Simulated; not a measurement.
# Effect of biaxial strain +0.17 %, plane normal [001], relaxed out of plane on Te

Start from Te (space group P3_121, No. 152; a = 4.624 Å, c = 5.904 Å; made of chains). Axes: x lies along a and z along c of the hexagonal cell.

One thing is altered: tensile biaxial strain of 0.17 % in the plane normal to [001], as in epitaxy on a mismatched substrate; the out-of-plane cell vector and the atoms relax.

All numbers come from r2SCAN (PAW; 500 eV plane waves; scalar-relativistic without spin-orbit coupling), earlier PAW set. Γ-centred 8×8×6 mesh, Fermi–Dirac width 0.05 eV.

The volume per atom increases by 0.095 Å³ (36.44 Å³ → 36.53 Å³) and the space group stays P3_121 (No. 152). The shortest interatomic distance is nearly the same (282.7 pm before, 282.6 pm after) and the pressure (mean of the normal stresses, compression positive) is nearly the same (0.00 GPa before, -0.02 GPa after). The band gap goes up by 0.01 eV to 0.55 eV and the gap stays indirect, from a valence-band maximum on the L–H line near H to the conduction-band minimum at H. The width of the top valence band hardly moves (2.26 eV before, 2.24 eV after) and the electron mass becomes 0.089 mₑ out of plane, 0.12 mₑ in plane (at H) (base: 0.088 mₑ along c, 0.11 mₑ across (at H)). The out-of-plane strain comes out as -0.08 % and the mean in-plane stress (compression positive) amounts to -0.03 GPa.

Final structure (turned so that z lies along the plane normal):

```xyz
3
Lattice="4.6314 0.0000 0.0000 2.3157 4.0109 0.0000 0.0000 0.0000 5.8998" Properties=species:S:1:pos:R:3 pbc="T T T"
Te     2.9016     2.9961     1.9666
Te     0.5859     1.0148     3.9332
Te     3.4596     0.0000     0.0000
```

Spin-orbit coupling, missing from the scalar runs, can matter with Te. Masses are band curvatures over ±0.01 Å⁻¹ around the edge. Whether these cells are dynamically stable was not tested. No dispersion term is included, though the crystal is made of layers, chains or molecules, so its spacings can come out too wide.
